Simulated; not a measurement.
AlAs under load (space group R3m), r2SCAN with spin-orbit coupling, rigid bands. Condition of this run: uniaxial stress along [111] of -2 GPa (compression positive) (the target of the relaxation). Band gap 1.68 eV, N_c = 1.74e19 cm⁻³ and N_v = 1.08e19 cm⁻³ at 300 K, conductivity masses of 0.332 mₑ (electrons) and 0.516 mₑ (holes). Take k_BT = 0.02585 eV.

Question: A film of it is 2 nm thick. Estimate the confinement energies in an infinite well.

Answer: ħ²π²/(2m t²) = 0.376 eV·nm²/(m/mₑ × t²) gives 283 meV for electrons and 182 meV for holes, so the gap would widen to about 2.15 eV. Finite barriers and nonparabolic bands lower this, and with several valleys or bands the heaviest mass along the normal sets the lowest level, not this average.

Question: What built-in voltage has an abrupt junction with N_A = 1e17 and N_D = 1e17 cm⁻³, all dopants ionised?

Answer: V_bi = E_g/e − (k_BT/e) ln(N_c N_v/(N_A N_D)) = 1.68 − 0.02585 × 9.84 = 1.43 V, for the computed gap.

Question: What thermal injection velocity √(2k_BT/πm) limits a ballistic channel?

Answer: 9.34e6 cm/s for electrons and 7.49e6 cm/s for holes, a ratio of √(m_h/m_e) = 1.25, for dilute carriers.

Rigid bands with the computed gap; masses take one relaxation time for all states.
